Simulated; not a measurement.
Take KBr in the rock salt structure (space group Fm-3m, No. 225; a = 6.5491 Å) as the base. Axes: x, y, z lie along the cube axes.

All numbers come from PBEsol (plane waves to 420 eV, PAW, no spin-orbit coupling).

Strains are applied to the cell and any free atomic positions relax; under biaxial strain the out-of-plane vector relaxes too.

One change was made to it. Results:

```tsv
quantity	base	after
energy relative to the base (free energy F)	0 meV/atom	+1.9 meV/atom
pressure (mean of the normal stresses, compression positive)	0.01 GPa	-0.27 GPa
valley order (the lowest conduction-band minima on the path, energy above the VBM, named in the base's zone)	Γ 4.34 eV; X along ⟨100⟩ 5.72 eV	Γ 4.22 eV; X along [001] 5.68 eV
```

Question: What was done to the base?
A) biaxial strain −0.42 %, plane normal [111], relaxed out of plane
B) biaxial strain +2.08 %, plane normal [111], relaxed out of plane
C) biaxial strain +0.83 %, plane normal [111], relaxed out of plane
D) biaxial strain −1.25 %, plane normal [111], relaxed out of plane

Answer: B, biaxial strain +2.08 %, plane normal [111], relaxed out of plane. For comparison, the valley order in the other runs: biaxial strain −1.25 %, plane normal [111], relaxed out of plane gives Γ 4.34 eV; X along [010] 5.68 eV; biaxial strain +0.83 %, plane normal [111], relaxed out of plane gives Γ 4.29 eV; X along [001] 5.70 eV; biaxial strain −0.42 %, plane normal [111], relaxed out of plane gives Γ 4.34 eV; X along [010] 5.71 eV.

The levels and masses belong to the bands next to the band gap. No phonon test of stability was made.

The program is a quantum-chemistry and plane-wave code.
